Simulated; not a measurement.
Base system: LaAlO3 (space group R-3c, No. 167; a = 5.4131 Å, c = 13.1935 Å (hexagonal axes)).

(Cell as relaxed with PBE.)

Levels (PAW): PBE (420 eV, without spin-orbit coupling); PBEsol (420 eV, spin-orbit coupling left out).

Each level relaxes its own structure.

```json
[
 {"quantity": "volume per atom", "PBE": "11.16 Å³", "PBEsol": "10.80 Å³"},
 {"quantity": "lattice parameter a", "PBE": "5.413 Å", "PBEsol": "5.353 Å"},
 {"quantity": "lattice parameter c", "PBE": "13.193 Å", "PBEsol": "13.048 Å"},
 {"quantity": "band gap", "PBE": "4.02 eV", "PBEsol": "3.94 eV"},
 {"quantity": "gap character", "PBE": "indirect, F → Γ", "PBEsol": "indirect, F → Γ"}
]
```

PBE's volume per atom lies 0.36 Å³ above PBEsol's (3.4 %); PBE's lattice parameter a lies 0.060 Å above PBEsol's (1.1 %); PBE's lattice parameter c lies 0.145 Å above PBEsol's (1.1 %); PBE's band gap lies 0.08 eV above PBEsol's; the two agree on the gap character. Neither level is exact; PBEsol is the comparison here, not a measurement.

Stability against distortions was not tested.
